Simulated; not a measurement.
Base system: MoS2 in the 3R-MoS2 type structure (space group R3m, No. 160; layered, stacked along the Cartesian z axis).

```cif
data_Mo3S6
_chemical_formula_sum 'Mo3 S6'
_space_group_name_H-M_alt 'R3m :H'
_space_group_IT_number 160
_space_group_name_Hall 'R 3 -2"'
_cell_length_a 3.17540
_cell_length_b 3.17540
_cell_length_c 18.58604
_cell_angle_alpha 90.000
_cell_angle_beta 90.000
_cell_angle_gamma 120.000
loop_
_atom_site_label
_atom_site_type_symbol
_atom_site_symmetry_multiplicity
_atom_site_Wyckoff_symbol
_atom_site_fract_x
_atom_site_fract_y
_atom_site_fract_z
_atom_site_occupancy
Mo1 Mo 3 a 0.00000 0.00000 0.00000 1
S1 S 3 a 0.00000 0.00000 0.24971 1
S2 S 3 a 0.00000 0.00000 0.41700 1
```
(The calculation used a cell of 3 atoms; values per cell refer to that cell.)

Level of theory: plane-wave PAW DFT at the r2SCAN+rVV10 level (unnamed code 500 eV), no spin-orbit coupling, earlier PAW set.

One change was made to it. Results:

| quantity | base | after |
|---|---|---|
| shortest interatomic distance | 2.403 Å | 2.390 Å |
| band gap | 1.02 eV | zero |
| c/a ratio | 5.853 | 5.492 |
| density | 4.91 g/cm³ | 7.66 g/cm³ |

Question: What was done to the base?
A. Mo → Re
B. Mo → W
C. Mo → Si
D. Mo → Ir

Answer: A, Mo → Re. For comparison, the shortest interatomic distance in the other runs: Mo → Ir gives 2.346 Å; Mo → Si gives 2.359 Å; Mo → W gives 2.407 Å.

The magnetic state is the one reached from the starting moments; the real material's order can differ, and small cells can't hold many antiferromagnetic ones. Spin-orbit coupling, missing from the scalar runs, can matter with W. No phonon test of stability was made. As relaxed here, ReS2, IrS2 and SiS2 are hypothetical phases, not in the database extracts checked. Spin-polarised in the final run: ReS2; the other runs are not. An odd electron count without spin: IrS2. IrS2 changed shape or symmetry markedly on relaxing and may have left the parent's structure type. IrS2 has a high density of states at the Fermi level and may be magnetic at this level.
